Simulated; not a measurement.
Start of a relaxation of Ba(Zr,Ti)S3 alloy cell Ba4TiZr3S12 (GdFeO3-type perovskite start), prepared with a machine-learned potential:

```
CELL_PARAMETERS angstrom
      0.00107    -0.00052     7.00754
      7.09264     0.00331     0.00108
      0.00466     9.96725    -0.00074
ATOMIC_POSITIONS crystal
  Ba 0.01373 0.04985 0.23854
  Ba 0.98627 0.95015 0.76146
  Ba 0.51271 0.45649 0.76096
  Ba 0.48729 0.54351 0.23904
  Zr 0.50000 0.00000 0.00000
  Ti 0.00000 0.50000 0.00000
  Zr 0.00000 0.50000 0.50000
  Zr 0.50000 0.00000 0.50000
  S  0.56636 0.99080 0.24978
  S  0.43364 0.00920 0.75022
  S  0.06246 0.50822 0.75680
  S  0.93753 0.49178 0.24320
  S  0.79071 0.22031 0.96909
  S  0.20929 0.77969 0.03091
  S  0.28125 0.28935 0.02972
  S  0.71875 0.71065 0.97028
  S  0.70636 0.70686 0.53466
  S  0.29364 0.29314 0.46534
  S  0.20573 0.79265 0.46504
  S  0.79427 0.20735 0.53496
```

Calculation: PBE (plane waves to 420 eV, PAW). No spin–orbit coupling; the runs are not spin-polarised. Its k-point mesh 3×3×2, Fermi–Dirac width 0.01 eV.

Held fixed: nothing of the cell; free forces relaxed under 0.03 eV/Å.

Question: What does it relax into, and how much energy is released?

Answer: The energy falls by 0.070 eV, and the end has space group P-1.

```
CELL_PARAMETERS angstrom
      0.00271    -0.00405     6.97982
      7.08108    -0.01023     0.00274
     -0.01437     9.95862    -0.00575
ATOMIC_POSITIONS crystal
  Ba 0.01048 0.04922 0.24493
  Ba 0.98952 0.95078 0.75507
  Ba 0.50909 0.45510 0.75480
  Ba 0.49091 0.54490 0.24520
  Zr 0.50000 0.00000 0.00000
  Ti 0.00000 0.50000 0.00000
  Zr 0.00000 0.50000 0.50000
  Zr 0.50000 0.00000 0.50000
  S  0.56049 0.99531 0.24960
  S  0.43951 0.00469 0.75040
  S  0.05742 0.50428 0.75653
  S  0.94258 0.49572 0.24347
  S  0.78618 0.22367 0.96943
  S  0.21382 0.77633 0.03057
  S  0.27520 0.28724 0.02993
  S  0.72480 0.71276 0.97007
  S  0.70469 0.70456 0.53135
  S  0.29531 0.29544 0.46865
  S  0.20429 0.79458 0.46833
  S  0.79571 0.20542 0.53167
```
